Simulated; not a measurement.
A computed series for HgS: response to strain

Base system: HgS in the zinc blende structure (space group F-43m, No. 216; a = 5.9918 Å). Axes: x, y, z lie along the cube axes.

Strains are applied to the cell and any free atomic positions relax; under biaxial strain the out-of-plane vector relaxes too.

Method: PBE, no spin-orbit coupling.

Notes on the quantities. energy relative to the base: free energy F.

```tsv
case	energy relative to the base	space group	volume per atom
base	0 meV/atom	F-43m (No. 216)	26.89 Å³
biaxial strain −0.32 %, plane normal [001], relaxed out of plane	+0.1 meV/atom	I-4m2 (No. 119)	26.84 Å³
biaxial strain −4.38 %, plane normal [110], relaxed out of plane	+25 meV/atom	Imm2 (No. 44)	25.65 Å³
biaxial strain −3.57 %, plane normal [110], relaxed out of plane	+17 meV/atom	Imm2 (No. 44)	[?]
biaxial strain −3.86 %, plane normal [111], relaxed out of plane	+22 meV/atom	R3m (No. 160)	25.70 Å³
biaxial strain −2.12 %, plane normal [111], relaxed out of plane	[?]	R3m (No. 160)	26.23 Å³
isotropic strain +4.39 %	[?]	F-43m (No. 216)	30.59 Å³
isotropic strain +4.97 %	[?]	F-43m (No. 216)	31.10 Å³
uniaxial strain ε_xx = −1.40 %	+1.0 meV/atom	I-4m2 (No. 119)	26.51 Å³
uniaxial strain ε_yy = +1.66 %	+1.4 meV/atom	I-4m2 (No. 119)	27.34 Å³
```

### Question
Some entries are withheld; estimate them.

### Answer

- biaxial strain −3.57 %, plane normal [110], relaxed out of plane, volume per atom: 25.88 Å³
- biaxial strain −2.12 %, plane normal [111], relaxed out of plane, energy relative to the base: +6.6 meV/atom
- isotropic strain +4.39 %, energy relative to the base: +62 meV/atom
- isotropic strain +4.97 %, energy relative to the base: +78 meV/atom

The mesh was chosen for an insulator and is coarse for the gapless case. Stability against distortions was not tested. All final runs are without spin polarisation.
